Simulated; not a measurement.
Base system: Rh in the fcc (Cu type) structure (space group Fm-3m, No. 225; a = 3.8320 Å; relaxed with 0.1 eV smearing). Axes: x, y, z lie along the cube axes.

Calculations: PBE, PAW, 420 eV (spin-orbit coupling left out).

Strains are applied to the cell and any free atomic positions relax; under biaxial strain the out-of-plane vector relaxes too.

One change was made to it. Results:

The pressure (mean of the normal stresses, compression positive) goes from zero to -6.8 GPa; the energy increases by 20 meV/atom.

**Question.** Which of these changes matches the shifts?
A. biaxial strain +2.08 %, plane normal [111], relaxed out of plane
B. biaxial strain +0.83 %, plane normal [111], relaxed out of plane
C. biaxial strain +0.42 %, plane normal [111], relaxed out of plane

**Answer.** A, biaxial strain +2.08 %, plane normal [111], relaxed out of plane. For comparison, the energy relative to the base in the other runs: biaxial strain +0.83 %, plane normal [111], relaxed out of plane gives +3.3 meV/atom; biaxial strain +0.42 %, plane normal [111], relaxed out of plane gives +0.9 meV/atom.

No phonon test of stability was made. All final runs are without spin polarisation. Rh lies near a magnetic instability that expansion can trigger; it was not tested.
